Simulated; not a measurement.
**A computed series for Pt: alloy series**

Consider Pt in the fcc (Cu type) structure (space group Fm-3m, No. 225; a = 3.940 Å).

The other end (x = 1) is Ir in the fcc (Cu type) structure (space group Fm-3m, No. 225): 14.20 Å³/atom, gap zero.

Ir replaces a fraction x of Pt; each row is one arrangement (x, atoms in the cell, starting space group or random), fully relaxed.

All numbers come from r2SCAN (plane waves to 500 eV, PAW, scalar-relativistic without spin-orbit coupling).

```json
[
 {"Ir fraction x": "0", "volume per atom (Å³/atom)": "15.294"},
 {"Ir fraction x": "0.25 (Pm-3m, 4 atoms)", "volume per atom (Å³/atom)": "?"},
 {"Ir fraction x": "0.5 (Pmmn, 4 atoms)", "volume per atom (Å³/atom)": "14.739"},
 {"Ir fraction x": "0.5 (R-3m, 2 atoms)", "volume per atom (Å³/atom)": "14.728"},
 {"Ir fraction x": "0.5 (C2/m, 4 atoms)", "volume per atom (Å³/atom)": "14.743"},
 {"Ir fraction x": "0.75 (Cmmm, 4 atoms)", "volume per atom (Å³/atom)": "14.462"},
 {"Ir fraction x": "1", "volume per atom (Å³/atom)": "14.205"}
]
```

Fit V(x) = (1 − x) V(0) + x V(1) − b x(1 − x) with the ends held (b = 0 is Vegard's rule) to the rows shown and predict the withheld row.

Least squares on the printed values gives b = 0.06 Å³/atom, against 15.022 Å³/atom from the straight line alone (largest residual 0.008 Å³/atom); this predicts 15.011 Å³/atom, and the run gives 15.013 Å³/atom, 0.002 higher.

These are small ordered cells, not random alloys; other orderings at the same x differ. Stability against distortions was not tested. The final runs are not spin-polarised.

The program is a code for electronic structure.
